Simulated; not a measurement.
Starting geometry of a relaxation of a model of amorphous carbon (C80), as a machine-learned potential (CHGNet) and a short ab initio anneal left it, thermal displacements included (the thermostat lags, so the frame can be far hotter than the set 300 K). It is a model cell: composition and starting density were chosen by hand, and all elements were melted together.

```
CELL_PARAMETERS angstrom
      9.14245     0.00000     0.00000
      0.00000     9.14245     0.00000
      0.00000     0.00000     9.14245
ATOMIC_POSITIONS crystal
  C  0.37419 0.45473 0.72905
  C  0.26307 0.99931 0.89919
  C  0.44724 0.40406 0.59267
  C  0.22931 0.83390 0.91179
  C  0.73452 0.00677 0.33320
  C  0.90913 0.60425 0.18437
  C  0.82161 0.34174 0.88016
  C  0.64784 0.56312 0.96606
  C  0.26297 0.29502 0.97782
  C  0.54410 0.27145 0.57447
  C  0.13300 0.63618 0.74210
  C  0.65680 0.95772 0.93442
  C  0.72743 0.84922 0.42326
  C  0.47024 0.56715 0.18540
  C  0.68347 0.99974 0.80288
  C  0.28077 0.36607 0.23277
  C  0.49355 0.49896 0.46162
  C  0.08839 0.28284 0.53578
  C  0.96949 0.82637 0.56720
  C  0.20327 0.07238 0.79085
  C  0.22765 0.59067 0.31037
  C  0.43658 0.45782 0.86951
  C  0.66935 0.33131 0.81370
  C  0.92064 0.81122 0.00201
  C  0.13879 0.02680 0.65663
  C  0.22439 0.50644 0.75255
  C  0.13879 0.05585 0.37770
  C  0.94724 0.02091 0.16609
  C  0.93819 0.13220 0.05951
  C  0.57407 0.53648 0.33343
  C  0.77202 0.90340 0.02533
  C  0.35933 0.46719 0.13692
  C  0.03885 0.82385 0.10870
  C  0.02744 0.31341 0.67039
  C  0.59310 0.77564 0.40758
  C  0.05634 0.57304 0.60834
  C  0.24886 0.25624 0.13798
  C  0.58923 0.44136 0.88779
  C  0.92469 0.22970 0.96709
  C  0.44420 0.78117 0.06247
  C  0.32051 0.74575 0.13590
  C  0.85469 0.26649 0.39949
  C  0.35476 0.69122 0.28550
  C  0.44556 0.83296 0.39626
  C  0.85627 0.09831 0.40363
  C  0.59674 0.23537 0.42690
  C  0.53515 0.65626 0.07600
  C  0.22468 0.22823 0.83677
  C  0.99047 0.04740 0.32009
  C  0.09761 0.69131 0.35843
  C  0.74560 0.08971 0.68078
  C  0.06815 0.88850 0.66216
  C  0.71804 0.31862 0.36848
  C  0.32824 0.44668 0.98219
  C  0.48069 0.92064 0.00527
  C  0.28714 0.06683 0.32642
  C  0.71201 0.44633 0.27311
  C  0.15880 0.32581 0.74826
  C  0.35517 0.03774 0.03735
  C  0.95589 0.37339 0.34744
  C  0.21999 0.45196 0.35584
  C  0.04217 0.68802 0.49496
  C  0.57705 0.62296 0.46339
  C  0.86654 0.49047 0.26395
  C  0.08445 0.36520 0.41093
  C  0.12404 0.77933 0.78001
  C  0.86547 0.67396 0.04855
  C  0.83081 0.86744 0.52739
  C  0.13431 0.11760 0.52916
  C  0.79519 0.58219 0.92137
  C  0.95228 0.46507 0.68168
  C  0.87662 0.49201 0.81294
  C  0.80038 0.96831 0.16493
  C  0.19651 0.79579 0.05760
  C  0.80045 0.04010 0.54191
  C  0.29433 0.09784 0.17009
  C  0.64032 0.23237 0.70387
  C  0.57544 0.08516 0.35311
  C  0.42799 0.99890 0.37070
  C  0.99970 0.72971 0.22956
```

The numbers are results of PBE, scalar-relativistic without spin-orbit coupling (plane waves to 420 eV, PAW), not measurements. Sampling: one k-point at (1/4, 1/4, 1/4); Fermi-Dirac width 0.05 eV; no spin polarisation. The cell may change its shape at fixed volume.

Bonds are counted up to C-C 1.78 Å.

### Question
What does the relaxation do?

### Answer
The energy falls by 292 meV/atom in 32 steps, and the largest force component goes from 8.19 to 0.021 eV/Å. The calculation finished and met its thresholds. Stress components of up to 3.3 GPa stay. Mean coordination at one set of cut-offs (metal atoms count anions alone where O, N, F or Cl are present): C 2.98 to 3.05. A later run seeded with moments kept them and lay lower, so this end isn't the lowest state found.

### Question
Which 6 atoms move most, and how (Å, apart from the cell's own change and a common shift)?

### Answer

| atom | dx | dy | dz |
|---|---|---|---|
| C34 | 0.36 | 0.77 | -0.23 |
| C72 | 0.05 | -0.39 | 0.51 |
| C58 | 0.30 | 0.50 | -0.08 |
| C71 | -0.02 | 0.08 | 0.48 |
| C1 | 0.36 | 0.29 | -0.03 |
| C44 | 0.01 | -0.01 | -0.44 |
